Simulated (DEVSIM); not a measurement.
Device: Ru/Ta2O5/SiO2/n-Si capacitor, at 300 K.

```tsv
layer (left to right)	material	thickness (nm)	Nd (cm⁻³)
1	Ta2O5	4.00	-
2	SiO2	1.20	-
3	Si	470	1.5e18
```

Metal gate on the left, work function 4.7 eV. Fixed charge at the semiconductor interface 0 cm⁻² (in units of +e); no interface traps.

Constants are typed, rounded textbook-type inputs, not results; the design itself was drawn at random and stands for no fabricated device. Values at 300 K.

```csv
parameter,Ta2O5,SiO2,Si
gap (eV),4.4,9,1.124
affinity (eV),3.3,0.9,4.05
permittivity,24,3.9,11.7
Nc (cm⁻³),-,-,2.86e19
Nv (cm⁻³),-,-,3.1e19
```

Simulated with DEVSIM: 1D Poisson equation in equilibrium, Boltzmann statistics, complete ionisation; no quantum confinement or tunnelling. Metal contacts follow the ideal Schottky-Mott rule: no Fermi-level pinning, no interface dipoles.

The Ta2O5 thickness was swept, all else fixed.

```csv
Ta2O5 thickness (μm),capacitance of the dielectric stack (μF/cm²),minimum of the low-frequency capacitance (μF/cm²),threshold voltage (band bending 2φF) (V)
0.0016,2.37,0.342,-0.69
0.0022,2.22,0.334,-0.71
0.0028,2.09,0.330,-0.73
0.0034,1.97,0.328,…
0.004,1.87,0.326,-0.77
0.0048,1.74,0.324,-0.79
```

**Question.** Complete the blanks.

**Answer.** 
- 0.0034, threshold voltage (band bending 2φF) (V): -0.75
